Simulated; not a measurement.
We look at the strain energy of CdSe, cell A over cell B. The value is E(A) − E(B), in meV per atom.

A: CdSe (wurtzite, P6₃mc), 4 atoms in the cell, strained: lattice held at the given values, k-point mesh 8×8×4 on the run's own vectors.
```
CdSe
1.0
    4.17225     0.00000     0.00000
   -2.08612     3.61327     0.00000
    0.00000     0.00000     7.23164
Cd Se
2 2
Direct
  0.66667   0.33333   0.50712
  0.33333   0.66667   0.00712
  0.66667   0.33333   0.86874
  0.33333   0.66667   0.36874
```

B: CdSe (wurtzite, P6₃mc), 4 atoms in the cell, strained: lattice held at the given values, k-point mesh 8×8×4 on the run's own vectors.
```
CdSe
1.0
    4.34609     0.00000     0.00000
   -2.17304     3.76382     0.00000
    0.00000     0.00000     7.08984
Cd Se
2 2
Direct
  0.66667   0.33333   0.49995
  0.33333   0.66667   0.99995
  0.66667   0.33333   0.87591
  0.33333   0.66667   0.37591
```

Plane-wave PAW calculations with the program, its default PAW set, cutoff 420 eV, 500 eV for r2SCAN. The structures are at rest with PBE, within the held lattices; other levels are single points on them. HSE06 runs on coarser k-point meshes, mended by the PBE difference between the two meshes. Neutral cells; Fermi-Dirac smearing of at most 0.05 eV in the solids, energies taken to zero width. The lattices are those relaxed with PBE or held as stated, so at other levels the solids can be strained, which adds to the spread. A dispersion term (D3(BJ), or D4 for r2SCAN) was computed beside these levels and is taken off wherever the name lacks it. No zero-point or thermal terms.

Task: Give the value at the level HSE06.

Result: 28 meV/atom for A less B, so CdSe (wurtzite, P6₃mc) (B) lies lower.

Task: How does the value move with the functional?

Result: 
```json
[
 {"Method": "PBE", "value (meV/atom)": "39", "less HSE06": "11"},
 {"Method": "r2SCAN", "value (meV/atom)": "24", "less HSE06": "-4"}
]
```

The levels span 15 meV/atom, from r2SCAN (24) to PBE (39).
